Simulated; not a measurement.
System: Zn-vacancy pair (Zn on one host Ru site, one Ru site vacant) in hcp Ru (neutral cell). Method: PBE, PAW (plane waves to 420 eV).

Settings: 36 host sites, the relaxed PBE lattice, a 2×2×2 k-point mesh shifted by half a step along c, smearing 0.10 eV, spin-restricted, no image-charge correction. Energies are static. Forms of the defect that were not tried may lie lower. The start lies 0.11 eV above the lowest site run (PBE).

Barriers: single points on a 4×4×4 k-point mesh shifted by half a step along c at the bands' geometries.

Relaxed starting cell (atoms counted from 1):

```
CELL_PARAMETERS angstrom
      8.16420     0.00000     0.00000
     -4.08210     7.07041     0.00000
      0.00000     0.00000     8.58609
ATOMIC_POSITIONS crystal
  Zn 0.10290 0.22180 0.12418
  Ru 0.11092 0.22420 0.62421
  Ru 0.11438 0.56474 0.12421
  Ru 0.11118 0.55835 0.62419
  Ru 0.11055 0.88619 0.12419
  Ru 0.11164 0.89103 0.62416
  Ru 0.44914 0.22362 0.12416
  Ru 0.44734 0.22418 0.62422
  Ru 0.44693 0.55775 0.12419
  Ru 0.44507 0.55651 0.62419
  Ru 0.44366 0.88840 0.12419
  Ru 0.44671 0.89251 0.62418
  Ru 0.77839 0.22517 0.62421
  Ru 0.77728 0.55623 0.12422
  Ru 0.77831 0.55575 0.62420
  Ru 0.77290 0.88079 0.12419
  Ru 0.77758 0.88972 0.62418
  Ru 0.22230 0.11355 0.37617
  Ru 0.22230 0.11351 0.87222
  Ru 0.21958 0.44584 0.37725
  Ru 0.21957 0.44585 0.87109
  Ru 0.22389 0.78265 0.37538
  Ru 0.22385 0.78260 0.87303
  Ru 0.56219 0.11573 0.37189
  Ru 0.56218 0.11572 0.87654
  Ru 0.55591 0.44434 0.37379
  Ru 0.55592 0.44434 0.87457
  Ru 0.55587 0.78001 0.37533
  Ru 0.55588 0.77998 0.87312
  Ru 0.88567 0.11088 0.37849
  Ru 0.88567 0.11085 0.86991
  Ru 0.89007 0.44340 0.37432
  Ru 0.89011 0.44341 0.87397
  Ru 0.89068 0.77973 0.37522
  Ru 0.89069 0.77972 0.87319
```

End state 1 differs by these moves (Å; atoms that move under 0.08 Å are left out):

```json
[
 {"atom": "1", "element": "Zn", "Δx": "-2.59", "Δy": "0.00", "Δz": "0.00"}
]
```

What forward and backward barriers to end state 1 does PBE, PAW give?

forward 0.79 eV, backward 0.79 eV; at the saddle point atom 1 has neighbours Ru at 2.44, 2 Ru at 2.47, Ru at 2.60, 4 Ru at 2.89 Å. The saddle point's order was not checked, and it lies on a symmetry element of the cell, where a band can be held.
